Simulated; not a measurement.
Defect migration in rutile SnO2: interstitial O, neutral cell. Level of theory: PBE, PAW (plane waves to 420 eV).

Cell of 72 host sites held at the relaxed PBE lattice; one k-point at (0.250, 0.250, 0.250); Fermi-Dirac width 0.01 eV, spin-restricted; finite-size errors left in. Static, classical nuclei. The charge state is imposed; whether it is stable for some Fermi level was not computed. Sites that were not tried may lie lower.

Barriers: single points on a 2×2×2 k-point mesh shifted by half a step at the bands' geometries.

A. a concerted move, in which O travels most; the atom moves 2.99 Å along (0.42, -0.42, 0.28) of the unit cell; the moving atom starts with neighbours O at 1.50; Sn at 2.06 Å and ends with O at 1.50; Sn at 2.06 Å; saddle order not checked, on a symmetry element.
B. a concerted move, in which O travels most (a rearrangement that moves the defect's centre by under 1 Å); the atom moves 0.92 Å along (0.00, 0.00, 0.28) of the unit cell; the moving atom starts with neighbours O at 1.50; Sn at 2.06 Å and ends with O at 1.50; Sn at 2.06 Å; saddle order not checked, on a symmetry element.

A band can be held on a symmetry element, so unchecked saddle points there may be too high.

Rank these by forward barrier (lowest first), as PBE, PAW gives it.

B (0.30 eV), A (3.44 eV)
